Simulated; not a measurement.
Unnamed-code run on CdI2 (P6_3mc, 6 atoms in the cell): self-consistent single point.

Method: HSE06, default PAW files made with PBE (plane waves; the unnamed code).

```
CdI2
1.0
    4.31893     0.00000     0.00000
   -2.15947     3.74031     0.00000
    0.00000     0.00000    14.73055
Cd I
2 4
Direct
  0.33333   0.66667   0.50004
  0.66667   0.33333   0.00004
  0.00000   0.00000   0.61789
  0.00000   0.00000   0.11789
  0.66667   0.33333   0.38208
  0.33333   0.66667   0.88208
```

Reference input (self-consistent single point, DFT, PBE0, plane waves, default PAW files made with PBE): basis.ecutwfc = 30.9 Ry; kpoints.mp_grid.grid = 4 4 1; hamiltonian.xc = pbe0; hamiltonian.pseudopotentials = {kind: paw} (the program's default PAW files); scf.occupations.method = gaussian; scf.occupations.width = 0.0037 Ry. This run's input differs from it in these lines:

Unnamed-code input:
```diff
@@ -19,3 +19,3 @@
 hamiltonian:
-  xc: pbe0
+  xc: hse06
   pseudopotentials:
```

The program printed (abridged):

```
   [... inner SCF lines left out ...]
SCF 1 stopped early in 3 iterations: F = -46564.033347 eV  dr2 = 7.84e-5
Functional: x = pbe(κ = 0.804, μ = 0.2195149727645171) + 0.25 (exact − pbe) at short range (hse, ω = 0.20786987370883472 Å⁻¹), c = pbe(β = 0.06672455060314922); HSE06 as pw.x's `hse` composes it (authors' and Libxc's form: `xc: wpbeh`)
Exchange kernel: α = 0.2500, screened, ω = 0.2079 Å⁻¹, Wigner–Seitz truncation, v(0) = 1033.6387 eV·Å³, q-mesh 4×4×1, nearest image of the exchange supercell L = 14.73 Å, pair-density grid 20×20×64, without the augmentation charges, whose exchange [...]
   [... lines left out ...]
hybrid outer 2: dexx = +9.783e-7 eV, tail = 6.78e-8 eV, Δε = 2.99e-3 eV (about 1.03e-4 eV left of the loop's levels), ΔF = 1.06e-2 eV/Å (tail 1.78e-3)
Exchange kernel: α = 0.2500, screened, ω = 0.2079 Å⁻¹, Wigner–Seitz truncation, v(0) = 1033.6387 eV·Å³, q-mesh 4×4×1, nearest image of the exchange supercell L = 14.73 Å, pair-density grid 20×20×64, without the augmentation charges, whose exchange [...]
SCF 4 converged in 2 iterations: F = -46590.524900 eV  dr2 = 1.61e-10
hybrid outer 3: dexx = +1.036e-9 eV, tail = 3.72e-10 eV, Δε = 1.52e-4 eV (about 1.93e-5 eV left of the loop's levels), ΔF = 8.59e-5 eV/Å (tail 1.32e-4)
hybrid SCF converged: 3 outer / 15 inner (+3 warm-up), last move |dexx| = 1.04e-9 eV, tail = 3.72e-10 eV
Stability not checked (fock_operator)
Free energy (F): -46590.524900 eV
Frozen-core exchange: fock
Internal energy: -46590.524900 eV  (E = F + TS)
E sigma→0 (E₀):  -46590.524900 eV
Fermi energy:    5.846322 eV
--- Forces (eV/Å), atoms counted from 1 ---
  atom   1  Cd     0.00000000     0.00000000    -0.00279230
  atom   2  Cd     0.00000000    -0.00000000    -0.00279230
  atom   3  I      0.00000000    -0.00000000    -0.23194373
  atom   4  I     -0.00000000     0.00000000    -0.23194373
  atom   5  I     -0.00000000     0.00000000     0.23473331
  atom   6  I      0.00000000    -0.00000000     0.23473331
--- Stress (GPa, compression-positive) ---
       -0.594144      -0.000000       0.000000
       -0.000000      -0.594144      -0.000000
        0.000000       0.000000      -0.856587
  P = ⅓ Tr σ = -0.6816 GPa (-6.816 kbar)
  The stress holds the Pulay correction. Without it, at fixed plane waves, as pw.x and ABINIT print it: P = -0.7385 GPa
```

The run converged, with 18 iterations in all over 4 SCF loops. Against the reference run the pressure moves little (-0.75 to -0.68 GPa), the largest force goes from 0.245 to 0.235 eV/Å and the gap on the mesh goes from 3.965 to 3.268 eV.

The starting cell comes from a database of computed structures (which also holds hypothetical and non-ambient phases and stackings), without a prior relaxation at this level. Its lattice was rescaled by a random factor within 2.5 % of one. Spin-orbit coupling is off. The unnamed code's pressure includes its estimate of the finite-basis (Pulay) stress.

Cost on one core of a shared machine: roughly 2 min.
